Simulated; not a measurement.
The parent structure is GaN in the zinc blende structure (space group F-43m, No. 216; a = 4.498 Å). Axes: x, y, z lie along the cube axes.

Calculations: plane-wave PAW DFT at the PBEsol level (unnamed code 420 eV), spin-orbit coupling left out.

A first run, uniaxial strain ε_zz = +0.65 %, gives secant values C11 ≈ 270 GPa and C12 ≈ 140 GPa from its stress. A second run applies biaxial strain −1.35 %, plane normal [001], relaxed out of plane.

Q: What does linear elasticity predict for −ε⊥/ε∥ in the second run, and what does the run give?

A: Linear elasticity: 2 C12/C11 = 1.04. The run gives 1.07; the two agree within the rounding of C11 and C12.

Stability against distortions was not tested. This is not the structure that GaN has at room temperature and ambient pressure.
